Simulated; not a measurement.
Terminations of the (210) surface of germanium, measured from the surface 'H on every dangling bond'. Atoms come from or go to: Cl: ½ Cl2(g), F: ½ F2(g), H: ½ H2(g). ΔE is the energy of forming the row's surface from that one (negative: more stable at these reservoirs); the vacuum level's shift is aligned on the shared bottom. No zero-point or thermal terms. These are constructed structures in small cells; real faces may alloy, dewet or reconstruct in larger ones, and not all known structures of the face are among them. Slabs of about 13 Å with all that they carry, Fermi-Dirac smearing of 0.025 eV. Bottom of the slabs: built like the top, H on every dangling bond, free. Relaxed from the named starts with such symmetry as they have, on meshes of like density; energies extrapolated to zero smearing; no spin-orbit coupling, no U. Spin-polarised runs, if any, are marked in brackets, and their order is one that fits the cell; the others ran without spin. Where a second, spin-polarised start was run, the lower counts. A dash marks a value that is undefined for that row (no clear gap, or no work function of a gapped slab) or was not read reliably on its mesh.

Calculation: PBE (plane waves to 420 eV, PAW).

```csv
surface,atoms added per 1x1,ΔE per 1x1 (eV),slab gap (eV),shift of the vacuum level (eV),work function (eV)
H on every dangling bond,none,0.00,1.00,0.00,–
"rebonded: 1 pair of surface atoms bonded, Cl on every dangling bond (1 Ge–Ge bonds formed)","+2 Cl, -4 H",-2.34,–,1.41,–
"no caps [spin start, no net moment]",-4 H,1.26,0.24,-0.12,–
"Cl on a one-bond Ge at depth 0.6 Å, H on the other 3 dangling bonds","+1 Cl, -1 H",-1.45,0.91,0.75,–
"rebonded: 1 pair of surface atoms bonded, H on every dangling bond",-2 H,0.69,–,0.09,–
"rebonded: 1 pair of surface atoms bonded, no caps (like top atoms buckled by 0.5 Å) [spin start, no net moment]",-4 H,1.42,0.26,-0.23,–
"H on 3 of 4 dangling bonds, none on a one-bond Ge at depth 0.6 Å [spin, 1.0 μB a cell]",-1 H,(withheld),–,0.12,–
"H on 3 of 4 dangling bonds, none on a one-bond Ge at depth 1.3 Å [spin, 1.0 μB a cell]",-1 H,0.69,–,0.06,–
"H on 3 of 4 dangling bonds, none on a two-bond Ge at depth 0.0 Å [spin, 0.8 μB a cell]",-1 H,0.89,–,0.13,4.55
"Cl on a one-bond Ge at depth 1.3 Å, H on the other 3 dangling bonds","+1 Cl, -1 H",-1.30,1.04,0.55,–
"rebonded: 1 pair of surface atoms bonded, F on every dangling bond (1 Ge–Ge bonds formed)","+2 F, -4 H",-5.56,–,1.81,–
```

### Question
Fill in the missing entries.

### Answer

- H on 3 of 4 dangling bonds, none on a one-bond Ge at depth 0.6 Å [spin, 1.0 μB a cell], ΔE per 1x1 (eV): 0.72
